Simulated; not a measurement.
**Report: zincblende GaP (F-43m), uniaxial stress along [001]**

Cell and atoms are relaxed with PBEsol to each stress (compression positive); bands and masses by PBEsol with spin-orbit coupling, rigid bands (plane waves, PAW). Strains are changes of length against the unloaded cell.

```
GaP
1.0
    0.00000     2.71922     2.71922
    2.71922     0.00000     2.71922
    2.71922     2.71922     0.00000
Ga P
1 1
Direct
  0.00000   0.00000   0.00000
  0.25000   0.25000   0.25000
```

| stress (GPa) | strain [001] (%) | strain [100] (%) | gap (eV) | mₑ* [001] | mₑ* [100] | mₕ* [001] | mₕ* [100] |
|---|---|---|---|---|---|---|---|
| -2.00 | 1.98 | -0.59 | 1.320 | 0.25 | 0.41 | 0.48 | 0.37 |
| -1.00 | 1.01 | -0.30 | 1.370 | 0.25 | 0.42 | 0.51 | 0.42 |
| 0 | 0 | 0 | 1.427 | 0.35 | 0.35 | 0.48 | 0.48 |
| 1.00 | -1.04 | 0.33 | 1.305 | 1.20 | 0.25 | 0.39 | 0.46 |
| 2.00 | -2.12 | 0.68 | 1.169 | 1.15 | 0.25 | 0.29 | 0.43 |

[001] is the direction of the load; [010] strains as [100]. Masses are conductivity masses at 300 K in electron masses.

Question: From the two loads next to zero, find the Young modulus and the ratio of transverse to axial strain.

Answer: Between -1.00 and 1.00 GPa the strain along [001] changes by -2.05 % and that along [100] by 0.63 %. The modulus is 2.00/0.0205 = 98 GPa and the ratio of the strains 0.31 (PBEsol, atoms relaxed). Along [001] C₁₁ = E(1 − ν)/((1 + ν)(1 − 2ν)) and C₁₂ = C₁₁ν/(1 − ν), which gives C₁₁ ≈ 134 GPa and C₁₂ ≈ 60 GPa.

Question: How fast does the gap move on either side of zero load?

Answer: Under tension, (1.370 − 1.427) eV over -1.00 GPa = 57 meV/GPa, or about -5.6 eV per unit strain; under compression, (1.305 − 1.427) eV over 1.00 GPa = -122 meV/GPa, or about 12 eV per unit strain. The two slopes part by 179 meV/GPa; gaps are resolved to about 0.01 eV, which allows 20 meV/GPa, so they differ, even in sign: the gap has a turning point near zero load.

Question: Take the carrier density and the relaxation time as fixed, so that ρ ∝ m*. What gauge factor (Δρ/ρ)/ε follows for current along [001] at the loads next to zero?

Answer: electrons at -1.00 GPa: (0.25/0.35 − 1)/0.0101 ≈ -28; electrons at 1.00 GPa: (1.20/0.35 − 1)/-0.0104 ≈ -230; holes at 1.00 GPa: (0.39/0.48 − 1)/-0.0104 ≈ 18. These are means over a finite load; the small-strain gauge factor differs, most where the load has already emptied the upper valleys or bands. Carriers and loads whose mass moves by under 12 % aren't resolved and aren't listed. The change of shape, which adds a term of order 1 to 2, and that of the scattering between valleys or bands are left out.

Masses are those of dilute carriers in rigid bands with one relaxation time, without polarons. Third decimals of gaps are kept for the arithmetic. Every relaxation keeps the zincblende phase (space group I-4m2 under this load), so a transition, a distortion that breaks the symmetry or fracture can't show.
